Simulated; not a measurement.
A user runs the unnamed code on BaTiO₃ (Pm-3m, 5 atoms in the cell) and asks whether the run is sound. The aim is a self-consistent single point with DFT, PBE, plane waves, PAW files.

Input:

Unnamed-code input:
```yaml
crystal:
  lattice:
    - [4.100658, 0.000000, 0.000000]
    - [0.000000, 4.100658, 0.000000]
    - [0.000000, 0.000000, 4.100658]
  atoms:
    - { symbol: Ba, position: [0.500000, 0.500000, 0.500000] }
    - { symbol: Ti, position: [0.000000, 0.000000, 0.000000] }
    - { symbol: O, position: [0.500000, 0.000000, 0.000000] }
    - { symbol: O, position: [0.000000, 0.500000, 0.000000] }
    - { symbol: O, position: [0.000000, 0.000000, 0.500000] }
basis:
  ecutwfc: 50
kpoints:
  mp_grid:
    grid: [6, 6, 6]
hamiltonian:
  xc: pbe
  pseudopotentials:
    paw: { folder: ./paw }
    kind: paw
scf:
  occupations:
    method: gaussian
    width: 0.02
output:
  forces: true
  eigenvalues: true
  stress: true
```

The program printed (abridged):

```
WARN basis.ecutwfc = 50 eV is below the records' recommended cutoff, and the density's cutoff is lower with it unless basis.ecutrho_ratio is high enough to …
Pseudopotentials: kind: paw
Pseudopotential: Ba, paw, valence charge 10
Pseudopotential: Ti, paw, valence charge 12
Pseudopotential: O, paw, valence charge 6
Crystal: 5 atoms, lattice volume = 68.954 Å³
Basis set: ecut = 50 eV, 57 PW (Γ), exchange–correlation on 20×20×20 points (8 copies of the dense FFT grid, shifted against one another)
Bands: 25, of which v1, the nominal top of the filled ones, is band 20 counted from 1 (19 counted from 0)
Symmetry: 48 space group operations
Space group: Pm-3m (ITA 221), of the structure as read, at distance tolerance 4.1e-5 Å
k-points: 20 of 216
Initial density: superposition of atomic densities (chi_scale 0.1, normalization cell, long waves kept (reshape's long-wave potential 0.00 eV rms))
Initial wavefunctions: pseudopotential atomic-orbital guess
Eigensolver: davidson
Functional: x = pbe(κ = 0.804, μ = 0.2195149727645171), c = pbe(β = 0.06672455060314922)
SCF iter   1: F=—  HF=-9801.076340 eV  |F-HF|=—  |Δ(HF+E_count)|=         —  Δρ=8.80e-1  dr2=4.90e2  ethr=3.10e-3  ⟨swp⟩=1.0  Hψ=1114  notcnv=0
all-band conjugate gradients solve this SCF's bands
preconditioner: auto → LDOS
SCF iter   2: F=—  HF=-9510.819768 eV  |F-HF|=—  |Δ(HF+E_count)|=    2.90e2  Δρ=1.32e-1  dr2=1.94e1  ethr=3.10e-3  ⟨swp⟩=3.8  Hψ=1475  notcnv=0  defer=13
   [... lines left out ...]
SCF iter   8: F=—  HF=-9502.961637 eV  |F-HF|=—  |Δ(HF+E_count)|=   7.96e-6  Δρ=7.50e-5  dr2=4.46e-6  ethr=5.39e-8  ⟨swp⟩=2.0  Hψ=569  notcnv=0  defer=59
SCF iter   9: F=—  HF=-9502.961636 eV  |F-HF|=—  |Δ(HF+E_count)|=   1.64e-6  Δρ=2.28e-5  dr2=5.41e-7  ethr=1.11e-8  ⟨swp⟩=2.0  Hψ=707  notcnv=0  defer=59
SCF iter  10: F=-9502.961635 eV  HF=-9502.961635 eV  |F-HF|=1.04e-8  |Δ(HF+E_count)|=   2.84e-7  Δρ=3.55e-6  dr2=1.39e-8  ethr=2.50e-10  ⟨swp⟩=7.4  Hψ=1878  notcnv=0
SCF 1 converged in 10 iterations: F = -9502.961635 eV  dr2 = 1.39e-8
Free energy (F): -9502.961635 eV
Internal energy: -9502.961136 eV  (E = F + TS)
E sigma→0 (E₀):  -9502.961386 eV
Entropy (-TS):   -0.000499 eV (-0.100 meV/atom)
Fermi energy:    18.199289 eV
--- Forces (eV/Å), atoms counted from 1 ---
  atom   1  Ba     0.00000000    -0.00000000     0.00000000
   [... zero for the other atoms too ...]
--- Stress (GPa, compression-positive) ---
    -1155.700236       0.000000       0.000000
        0.000000   -1155.700236       0.000000
        0.000000       0.000000   -1155.700236
  P = ⅓ Tr σ = -1155.7002 GPa (-11557.002 kbar)
  The stress holds no Pulay correction (an occupied level lies too near the plane-wave cutoff): it is that at fixed plane waves, as pw.x and ABINIT print it
```

Question: Is this run sound? If not, what is wrong?

Answer: The run is not sound. The fault is this: a cutoff meant in Ry typed as a bare number, read as eV. A bare number is read in the key's own unit, and eV, Ry (13.6 eV) and Ha (27.2 eV) lie far apart, so the setting ends up far from the one that was meant. To fix it, convert the value to the unit that the key expects. The run converged in 10 iterations without an error; against the sound input the free energy rises by 131 eV/atom, the pressure goes from -8.54 to -1156 GPa and no clean gap remains on the mesh (levels overlap or are partly filled), against 1.66 eV before.

An input that runs soundly differs in these lines (not the only fix; some lines may just follow from the change or write a value another way):
```diff
-basis:
-  ecutwfc: 50
```

With that input, the run converged in 8 iterations: free energy E − TS (on the zero of these files) -10159.6230 eV; top of the valence band (on the code's own zero) 9.28 eV; gap on the k-point mesh 1.66 eV; pressure -8.54 GPa (DFT, PBE, plane waves, PAW files).

On the sound input: the starting cell comes from a database of computed structures (which also holds hypothetical and non-ambient phases and stackings), without a prior relaxation at this level. Its lattice was rescaled by a random factor within 2.5 % of one. With a pressure of about -9 GPa the cell is away from its equilibrium volume at this level. The unnamed code's pressure includes its estimate of the finite-basis (Pulay) stress.
